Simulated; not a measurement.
Amorphous Si28C16N24O4H8, 80 atoms at 2.30 g/cm³, one PBE-relaxed geometry, zone centre. Methods: PBE, scalar-relativistic without spin-orbit coupling; r2SCAN, scalar-relativistic without spin-orbit coupling; HSE06, scalar-relativistic without spin-orbit coupling. Plane waves to 420 eV (r2SCAN 500 eV); exact exchange is cut at the cell's faces. The higher rungs were started with moments on some atoms, which died out.

It comes from a melt-quench run on a machine-learned potential (CHGNet), relaxed afterwards by DFT. O and N atoms were pushed apart under 1.9 Å during the dynamics, to hinder bonds among them. The hot cell started wider than the set density and was brought back towards it in steps. It is the lowest in DFT energy of 2 quenches. It is a model cell: composition and starting density were chosen by hand, and all elements were melted together. No dispersion term was used. Its density started from a set value of 2.30 and ended at 2.30 g/cm³. The quench (nominally 500 K/ps over its main leg) was far faster than any real one, so the model tends to hold more defects than a real film. One small periodic cell is one sample of the glass; other quenches scatter about these values. The volume was held where the preparation left it, at a PBE pressure of -2.9 GPa (tension). Stress components on the final sampling reach 6.3 GPa. On a 2×2×2 Γ-centred mesh force components of up to 0.19 eV/Å stay, since the relaxation ran on the zone centre alone. Cycles of charging lowered its energy after that relaxation.

The relaxation ran on the zone centre alone. At PBE the gap is 0.93 eV on a 2×2×2 Γ-centred mesh, and the spacing at the zone centre alone 1.00 eV.

Problem. What zone-centre spacing does r2SCAN give, roughly?

Solution. 1.12 eV (+0.12 eV against PBE).

Problem. What zone-centre spacing does HSE06 give, roughly?

Solution. 1.65 eV (+0.65 eV against PBE).

The highest filled and the lowest empty state spread over these numbers of atoms (participation numbers): PBE: 13.1 and 16.2; r2SCAN: 12.4 and 14.4; HSE06: 11.0 and 12.0.
